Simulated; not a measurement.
## Response to strain in Pd

Take Pd in the fcc (Cu type) structure (space group Fm-3m, No. 225; a = 3.945 Å; relaxed with 0.1 eV smearing) as the base.

Strains are applied to the cell and any free atomic positions relax.

Computed with PBE (PAW; 420 eV plane waves; spin-orbit coupling left out).

Candidates:
(a) isotropic strain −2.50 %
(b) isotropic strain −2.00 %
(c) isotropic strain −3.00 %

Notes on the quantities. energy relative to the base: free energy F.

Question: By roughly how many meV per atom does each strain raise the energy relative to the base? List them lowest first.

Answer: (b) isotropic strain −2.00 % (+31 meV/atom), (a) isotropic strain −2.50 % (+50 meV/atom), (c) isotropic strain −3.00 % (+74 meV/atom)

Stability against distortions was not tested. All final runs are without spin polarisation.
